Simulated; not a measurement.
## How far PBE and r2SCAN part for W, biaxial strain −0.99 %, plane normal [001], relaxed out of plane

Base system: W in the bcc (W type) structure (space group Im-3m, No. 229; a = 3.184 Å; relaxed with 0.1 eV smearing). Axes: x, y, z lie along the cube axes.

(Cell as relaxed with PBE.)

Levels (PAW): PBE (420 eV, spin-orbit coupling left out); r2SCAN (500 eV, no SOC).

Each level relaxes its own structure.

```
base                      PBE    r2SCAN
-------------------  --------  --------
volume per atom      16.14 Å³  15.91 Å³
lattice parameter a   3.184 Å   3.169 Å
band gap                 zero      zero
```

Modification: biaxial strain −0.99 %, plane normal [001], relaxed out of plane (Cartesian); in-plane vectors clamped, the third vector and the atoms free.

| quantity | PBE | r2SCAN |
|---|---|---|
| energy relative to the base (free energy F) | +5.5 meV/atom | [?] |
| out-of-plane strain | +0.80 % | [?] |
| mean in-plane stress (compression positive) | +5.6 GPa | [?] |

Problem. Predict the r2SCAN column.

Solution. 
- energy relative to the base (free energy F), r2SCAN: +6.0 meV/atom
- out-of-plane strain, r2SCAN: +0.76 %
- mean in-plane stress (compression positive), r2SCAN: +6.1 GPa

PBE's energy relative to the base lies 0.4 meV/atom below r2SCAN's; PBE's out-of-plane strain lies 0.04 % above r2SCAN's; PBE's in-plane stress lies 0.5 GPa below r2SCAN's. Neither level is exact; r2SCAN is the comparison here, not a measurement.

Whether these cells are dynamically stable was not tested. All final runs are without spin polarisation.
